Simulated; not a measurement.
AgI (Fm-3m, No. 225; start mp-22919; the rocksalt phase, which AgI takes under pressure, not its ambient form) was calculated with HSE06 form with 10 % exact exchange (plane waves, PAW).

Numerical settings: plane-wave cutoff 460 eV, 8×8×8 k mesh, Fermi–Dirac smearing 0.01 eV, no spin polarisation, scalar-relativistic PAW data made under PBE.

Cell (relaxed with PBEsol):

```
CELL_PARAMETERS angstrom
      0.00000     2.99262     2.99262
      2.99262     0.00000     2.99262
      2.99262     2.99262     0.00000
ATOMIC_POSITIONS crystal
  Ag 0.00000 0.00000 0.00000
  I  0.50000 0.50000 0.50000
```

**Question.** What does this level give for the band gap and smallest direct gap on the k points sampled?

**Answer.** 
* **band gap**: 0.92 eV (on the SCF k mesh)
* **smallest direct gap on the k points sampled**: 3.05 eV

Note: cell and atoms aren't relaxed at this level (pressure 3.6 GPa).

Spin–orbit coupling is not included; with these elements it can move the gap by several tenths of an eV or more.

Computed values are for the static lattice.

A start named mp-… is a Materials Project structure.

The program is a quantum-chemistry and plane-wave code.
